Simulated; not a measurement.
How far PBE and r2SCAN part for GaN, uniaxial stress, 5 GPa tension along x

Take GaN in the wurtzite structure (space group P6_3mc, No. 186; a = 3.2184 Å, c = 5.2432 Å) as the base. Axes: x lies along a and z along c of the hexagonal cell.

(Cell as relaxed with PBE.)

Levels (PAW): PBE (420 eV, no SOC); r2SCAN (500 eV, no SOC).

Each level relaxes its own structure.

```
base                      PBE    r2SCAN
-------------------  --------  --------
volume per atom      11.76 Å³  11.37 Å³
lattice parameter a   3.218 Å   3.183 Å
band gap              1.71 eV   2.35 eV
```

One thing is altered: uniaxial stress, 5 GPa tension along x, with the cell and atoms free to relax against it.

```csv
quantity,PBE,r2SCAN
energy relative to the base (free energy F),+3.5 meV/atom,+3.0 meV/atom
band gap,1.61 eV,2.25 eV
volume per atom,11.87 Å³,11.47 Å³
"valence-band top at Γ (three highest levels, from the VBM)","0.00, -0.05, -0.13 eV","0.00, -0.05, -0.12 eV"
```

PBE's energy relative to the base lies 0.5 meV/atom above r2SCAN's; PBE's band gap lies 0.649 eV below r2SCAN's; PBE's volume per atom lies 0.405 Å³ above r2SCAN's (3.5 %). Neither level is exact; r2SCAN is the comparison here, not a measurement.

Load acts through the strain it causes; cell and atoms are relaxed under it. Stability under load was not tested beyond the relaxation.
